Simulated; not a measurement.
**(SrO)6/(LaN)6 rock salt (001) superlattice on SrO**

A (001) superlattice of 6 layers of SrO and 6 of LaN (both built in the rock salt type), in-plane lattice that of SrO. On relaxing, the LaN layers moved together in pairs along the normal, so that part is no longer ideal rock salt, and the gap below is that of this distorted structure; the cell holds Sr6O6La6N6.

Calculation: PBE (plane waves to 420 eV, PAW). No spin–orbit coupling; PBE gaps are too small against experiment. Its k-point mesh 9×9×1, Fermi–Dirac width 0.01 eV.

The period is 31.93 Å and the in-plane lattice vector is 3.674 Å. The strain of undistorted bulk LaN held on this lattice, in plane and along the normal comes out as -2.16 %, then +1.75 % and the PBE gap of the superlattice over the mesh and listed points off it comes out as 0.06 eV.

```yaml
crystal:
  lattice:
    - [3.67359, 0.00000, 0.00000]
    - [0.00000, 3.67359, 0.00000]
    - [0.00000, 0.00000, 31.92604]
  atoms:
    - { symbol: Sr, position: [0.00000, 0.00000, 0.00092] }
    - { symbol: O, position: [0.50000, 0.50000, 0.00075] }
    - { symbol: Sr, position: [0.50000, 0.50000, 0.08228] }
    - { symbol: O, position: [0.00000, 0.00000, 0.08228] }
    - { symbol: Sr, position: [0.00000, 0.00000, 0.16364] }
    - { symbol: O, position: [0.50000, 0.50000, 0.16363] }
    - { symbol: Sr, position: [0.50000, 0.50000, 0.24501] }
    - { symbol: O, position: [0.00000, 0.00000, 0.24502] }
    - { symbol: Sr, position: [0.00000, 0.00000, 0.32637] }
    - { symbol: O, position: [0.50000, 0.50000, 0.32637] }
    - { symbol: Sr, position: [0.50000, 0.50000, 0.40773] }
    - { symbol: O, position: [0.00000, 0.00000, 0.40790] }
    - { symbol: La, position: [0.00000, 0.00000, 0.49236] }
    - { symbol: N, position: [0.50000, 0.50000, 0.49558] }
    - { symbol: La, position: [0.50000, 0.50000, 0.57499] }
    - { symbol: N, position: [0.00000, 0.00000, 0.57173] }
    - { symbol: La, position: [0.00000, 0.00000, 0.66301] }
    - { symbol: N, position: [0.50000, 0.50000, 0.66610] }
    - { symbol: La, position: [0.50000, 0.50000, 0.74564] }
    - { symbol: N, position: [0.00000, 0.00000, 0.74255] }
    - { symbol: La, position: [0.00000, 0.00000, 0.83366] }
    - { symbol: N, position: [0.50000, 0.50000, 0.83692] }
    - { symbol: La, position: [0.50000, 0.50000, 0.91629] }
    - { symbol: N, position: [0.00000, 0.00000, 0.91307] }
```
